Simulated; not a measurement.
Start from BN in the zinc blende structure (space group F-43m, No. 216; a = 3.625 Å).

The values are results of PBE (plane waves to 420 eV, PAW, no SOC), not measurements.

Base values:

Hole mass: 0.50, 0.53, 0.53 mₑ (at Γ)
Smallest direct gap: 8.79 eV
Volume per atom: 5.95 Å³

The change: a hydrostatic pressure of 18 GPa.

Q: What does the calculation give for the hole mass after the change?

A: The hole mass (degenerate bands, along [100]) changes from 0.50, 0.53, 0.53 mₑ (at Γ) to 0.52 mₑ (at Γ).

Q: What does the calculation give for the smallest direct gap after the change?

A: The smallest direct gap goes up by 0.21 eV to 9.00 eV.

Q: What is the mean deformation potential ΔEg/Δln V of the indirect gap (Γ to X) over this change?

A: The mean deformation potential ΔEg/Δln V of the indirect gap comes out as -1.0 eV: this gap widens from 4.46 to 4.51 eV, much less than the direct gap at Γ.

Q: What happens to the volume per atom?

A: The volume per atom decreases by 0.26 Å³ (5.95 Å³ → 5.69 Å³).

Load acts through the strain it causes; cell and atoms are relaxed under it. Masses are band curvatures over ±0.01 Å⁻¹ around the edge. Whether these cells are dynamically stable was not tested. No other phases were tried under pressure.

The program is a code for electronic structure.
